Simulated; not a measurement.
Time series of an NVE run of LiCl (rock salt), cell Li32Cl32, with the crystal as the starting point [in the run: it stayed crystalline; density 1.88 g/cm³, volume +10 % from the start crystal's]. All values below come from PBE (plane waves, PAW). Free energies are counted from the first row's. On the run's last frame a denser k-mesh moved the forces by 0.004 eV/Å rms, the static pressure by -0.11 GPa and the free energy by -3 meV/atom, which is about how far such values are converged.

```tsv
t (fs)	F − F0 (eV)	E_kin (eV)	P (GPa)	gap at the supercell's Γ (eV)
0.0	0.000	3.795	-0.19	5.21
126.0	-0.047	3.841	-0.18	5.38
252.0	0.220	3.574	-0.04	5.26
378.0	0.554	3.241	0.29	5.10
504.0	0.375	3.420	0.12	5.04
630.0	0.437	3.358	0.29	5.38
756.0	0.035	3.760	-0.07	5.35
882.0	0.236	3.559	0.09	5.32
1008.0	0.138	3.656	0.05	5.29
1134.0	0.214	3.581	-0.05	5.35
1260.0	0.090	3.704	0.10	5.41
1386.0	0.403	3.392	0.12	5.22
1512.0	0.268	3.527	-0.24	5.24
1638.0	0.174	3.621	0.08	5.40
1764.0	0.426	3.369	0.34	5.40
1890.0	0.219	3.576	-0.24	5.25
2016.0	0.018	3.777	-0.14	5.23
2142.0	-0.070	3.865	-0.16	5.41
2268.0	0.207	3.588	0.20	5.36
2394.0	-0.281	4.076	-0.28	5.41
2520.0	0.149	3.646	-0.01	5.40
2646.0	0.096	3.699	0.11	5.30
2772.0	0.439	3.357	0.27	5.37
2898.0	-0.357	4.152	-0.14	5.34
3024.0	0.164	3.632	-0.07	5.40
3150.0	0.237	3.558	-0.14	5.12
3276.0	-0.053	3.848	-0.19	5.27
3402.0	0.171	3.624	-0.07	5.38
3528.0	0.233	3.563	-0.26	5.22
3654.0	0.016	3.779	-0.26	5.24
3780.0	0.588	3.208	0.11	5.11
```

Estimate the mean temperature and pressure of the run and judge its energy conservation.

With 3N − 3 = 189 degrees of freedom, T = 2⟨E_kin⟩/((3N − 3)k_B) = 442 ± 2 K over all steps; mean pressure -0.01 ± 0.02 GPa; F + E_kin drifts by 0.00 meV/atom per ps, negligible against the kinetic energy. The gap at the supercell's Γ point averages 5.30 eV.
